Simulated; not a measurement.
Structure of liquid or glassy (it is in mid-quench) Si26O36C8 (periodic cell): The frame is taken from the quench, at a set temperature of 1485 K (mean kinetic temperature of the ramp that ends there 1926 K), run with the CHGNet potential and a short-range wall. O atoms were pushed apart under 1.9 Å during the dynamics, to hinder bonds among them. The volume is set by the preparation, not predicted. It is a model cell: composition and starting density were chosen by hand, and all elements were melted together. Levels lie close to the Fermi energy in this frame, and no moments were tried. The stretch lasted under a few ps.

```
C4O18Si13
1.0
   10.26784     0.00000     0.00000
    0.00000    10.26784     0.00000
    0.00000     0.00000    10.26784
Si O C
26 36 8
Cartesian
  7.80623   7.83651   9.16247
 10.00447   2.99422   4.15330
  5.64067   5.08127   5.22932
  3.90905   1.18533   1.38965
  9.76804   3.72500   1.78002
  2.33984   1.31489   5.92554
  3.06428   7.33066   3.65520
  1.08374   2.61261   9.76153
  1.72965   2.98202   2.75419
  8.37596   8.63288   4.79673
  0.04678   4.24344   7.35097
  6.19403   4.34947   2.48806
  4.28736   7.27671   9.03958
  2.16364   5.12889   8.94013
  8.22026   6.33250   6.60897
  4.52228  10.12295   6.73636
  6.44237  10.05360   0.29930
  0.88160   9.69945   3.98792
  5.72524   1.41597   2.85523
  8.43025   5.93085   1.28319
  0.56214   7.45326   0.06658
  2.24185  10.00050   9.43854
  2.66174   8.08175   7.04705
  5.30784   8.98143   4.28053
  6.93783   1.83965   7.37642
  5.80031   2.81095  10.23778
  8.85892   7.07687   5.27021
  9.61534   1.24380   1.09177
  3.70717   5.74257   8.91215
  9.58581   9.30024   3.92562
  7.09813   5.01174   5.90601
  9.13372   5.34681   7.52811
  9.41017   0.44460   6.87575
  0.12803   3.17131   8.44192
  6.86159   8.42141   4.11809
  1.33291   6.06271   9.96235
  2.19118   3.66087   9.93927
  1.67982   8.68778   0.12853
  9.47275   4.91285   0.64268
  3.36656   0.05048   0.30577
  5.64537   0.31295   4.18669
  1.49593   5.04668   7.30332
  6.73893   3.54271   1.05961
  1.36276  10.26238   5.62649
  6.54981   2.83383   3.21958
  7.86701   9.52876   9.65995
  5.88741   0.53299   7.15615
  3.97174   8.68793   3.18848
  3.01354   1.86547   2.67921
  7.64640   5.37330   2.79423
  4.41004   6.04429   5.78291
  9.52864   7.77735   9.49083
  4.61065   7.48879   0.45544
  5.17492   4.97394   3.74313
  5.24200   5.56042   1.29059
 10.01784   3.72048   5.63414
  4.31219   2.32321   0.19003
  6.13322   2.75083   8.58533
  1.69048   8.01503   4.19744
  1.66494   1.23425   9.07936
  7.59552   6.79639   0.11897
  6.60449   0.88046   1.45811
  2.98943   9.81087   7.73078
  4.73290   7.17676   6.62060
  4.68057   8.52173   5.97857
 10.14115   2.25849   0.69376
  8.59013   1.25881   6.96608
  5.48656   6.83667   1.28702
  7.04952   7.16698   7.57118
  5.66270   7.27829   7.71144
```

Method: PBE, scalar-relativistic without spin-orbit coupling (plane waves to 420 eV, PAW). Sampling: the zone centre alone; Fermi-Dirac width 0.1 eV; no spin polarisation. One k-point is coarse where levels lie close to the Fermi energy, as here: forces can move by some tenths of an eV/Å on a denser mesh.

**Question.** What static pressure (without the ions' kinetic part) does the frame have on this sampling and cutoff?

**Answer.** 0.20 GPa

**Question.** Predict the force on each atom.

**Answer.** 
| atom | Fx | Fy | Fz |
|---|---|---|---|
| Si1 | 3.81 | 1.79 | 1.46 |
| Si2 | 1.07 | 0.06 | 0.51 |
| Si3 | 0.60 | -0.16 | 2.53 |
| Si4 | -0.90 | -0.19 | 0.26 |
| Si5 | 1.09 | 0.00 | 0.86 |
| Si6 | 0.39 | -1.33 | 0.65 |
| Si7 | -0.88 | -0.03 | -0.36 |
| Si8 | -1.22 | -2.99 | -3.98 |
| Si9 | -0.90 | -0.30 | 0.63 |
| Si10 | -0.68 | -1.12 | 0.83 |
| Si11 | 0.14 | 1.85 | -5.55 |
| Si12 | 1.89 | 2.65 | 0.44 |
| Si13 | -0.18 | 0.75 | -0.29 |
| Si14 | 1.12 | -0.05 | -0.23 |
| Si15 | -0.76 | -2.74 | -3.39 |
| Si16 | -3.40 | 0.30 | 1.00 |
| Si17 | 0.77 | -1.83 | -2.67 |
| Si18 | 2.83 | -0.95 | 0.78 |
| Si19 | 0.77 | -1.60 | 0.61 |
| Si20 | -0.78 | 3.91 | 2.03 |
| Si21 | -0.62 | 0.41 | 1.43 |
| Si22 | 1.31 | -0.32 | -0.61 |
| Si23 | 0.55 | -0.02 | 0.03 |
| Si24 | -1.19 | -0.84 | -0.72 |
| Si25 | -2.73 | 0.75 | -1.13 |
| Si26 | 1.42 | -0.39 | -2.37 |
| O27 | -0.03 | -0.19 | 0.97 |
| O28 | -1.06 | -3.43 | -0.22 |
| O29 | -0.94 | -1.82 | -0.23 |
| O30 | -1.71 | -0.05 | -0.01 |
| O31 | 0.24 | 1.58 | -0.29 |
| O32 | -0.08 | 0.52 | 0.03 |
| O33 | 0.77 | -0.99 | -0.55 |
| O34 | -0.44 | -2.06 | 2.03 |
| O35 | 0.46 | -0.57 | -0.50 |
| O36 | -0.10 | 0.43 | -0.55 |
| O37 | 2.22 | 4.54 | -1.50 |
| O38 | -1.33 | 0.12 | -1.54 |
| O39 | -0.04 | -1.64 | -0.37 |
| O40 | 1.25 | 1.55 | 2.75 |
| O41 | 0.17 | 2.56 | -1.84 |
| O42 | 0.90 | -0.52 | 2.96 |
| O43 | -0.94 | 0.60 | -2.10 |
| O44 | -0.28 | 0.42 | -1.89 |
| O45 | -1.86 | -0.88 | 1.01 |
| O46 | -2.60 | -1.01 | 0.62 |
| O47 | 2.54 | 1.41 | 0.79 |
| O48 | 2.58 | 0.51 | 1.17 |
| O49 | -1.01 | 0.50 | -1.25 |
| O50 | -0.64 | -0.70 | -3.35 |
| O51 | 1.32 | 0.71 | 1.36 |
| O52 | -0.50 | 0.25 | -2.80 |
| O53 | 0.48 | 0.25 | -1.20 |
| O54 | 0.46 | -1.44 | -2.52 |
| O55 | 0.56 | -1.20 | 0.51 |
| O56 | 0.29 | 0.32 | 2.00 |
| O57 | -0.15 | 0.60 | 0.96 |
| O58 | 1.01 | 0.16 | 1.67 |
| O59 | -1.09 | 1.50 | -0.45 |
| O60 | -1.21 | 0.01 | 0.95 |
| O61 | -1.34 | -1.95 | 1.31 |
| O62 | 2.00 | 0.62 | 1.74 |
| C63 | 0.85 | -0.87 | 1.28 |
| C64 | -2.11 | 1.56 | -1.66 |
| C65 | 0.47 | -1.68 | -1.43 |
| C66 | -1.26 | 1.29 | 2.81 |
| C67 | -0.89 | 0.42 | 1.56 |
| C68 | -1.09 | -0.27 | 0.75 |
| C69 | -1.20 | 2.46 | 3.33 |
| C70 | 1.83 | -1.18 | 0.95 |
(forces in eV/Å)
